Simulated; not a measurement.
The parent structure is CdGa₂Se₄ (space group I-4, No. 82; a = 5.7263 Å, c = 10.7810 Å). Axes: x, y, z lie along a, b, c of the conventional cell.

The values are results of plane-wave PAW DFT at the PBEsol level (unnamed code 420 eV), no spin-orbit coupling, not measurements.

One thing is altered: tensor shear ε_xz = +0.80 % (engineering shear γ = 0.0160); the atoms relax in the strained cell.

### Question
Predict the stress tensor and what it implies for the stiffness.

### Answer
Stress of the strained cell less that of the base (GPa, compression positive):
```
   0.01    0.00   -0.48
   0.00    0.00    0.00
  -0.48    0.00    0.01
```

Then −Δσ/γ with γ = 2ε = 0.0160 gives relaxed-ion elastic constants: C55 ≈ 30 GPa.

No phonon test of stability was made.
